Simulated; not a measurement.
The parent structure is SiC in the zinc blende structure (space group F-43m, No. 216; a = 4.380 Å). Axes: x, y, z lie along the cube axes.

All numbers come from PBE (PAW, spin-orbit coupling left out), earlier PAW set.

A first run, uniaxial strain ε_zz = +0.97 %, gives secant values C11 ≈ 380 GPa and C12 ≈ 120 GPa from its stress. A second run applies biaxial strain −1.21 %, plane normal [001], relaxed out of plane.

Question: What does linear elasticity predict for −ε⊥/ε∥ in the second run, and what does the run give?

Answer: Linear elasticity: 2 C12/C11 = 0.63. The run gives 0.66; any difference comes from nonlinear terms at these strains and numerical noise.

Whether these cells are dynamically stable was not tested.
